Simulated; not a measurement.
**Hypothetical R-3 C: pressure series**

The reference is C (space group R-3, No. 148; a = 6.3180 Å, c = 3.8460 Å (hexagonal axes); a hypothetical phase, not in the database extracts checked).

Cell and atoms are relaxed at each pressure.

Levels (PAW): PBEsol (420 eV, no spin-orbit coupling); HSE06 (420 eV, no spin-orbit coupling).

Band gaps by level, all at the geometries relaxed with PBEsol:

```
case               PBEsol       HSE06
----------------  -------  ----------
base              3.33 eV     4.59 eV
pressure −2 GPa   3.33 eV     4.59 eV
pressure 0.3 GPa  3.33 eV     4.59 eV
pressure 0.7 GPa  3.33 eV     4.59 eV
pressure 1.5 GPa  3.33 eV     4.59 eV
pressure 3 GPa    3.32 eV     4.58 eV
pressure 5 GPa    3.32 eV     4.58 eV
pressure 10 GPa   3.31 eV  (withheld)
```

**Question.** Complete the table.

**Answer.** 
- pressure 10 GPa, HSE06: 4.57 eV

Single points use the geometry relaxed with PBEsol. HSE06 was sampled on its mesh, a few special points and the semilocal edge points, so its gap is an upper bound. Load acts through the strain it causes; cell and atoms are relaxed under it. Stability against distortions was not tested. Competing high-pressure phases were not computed.
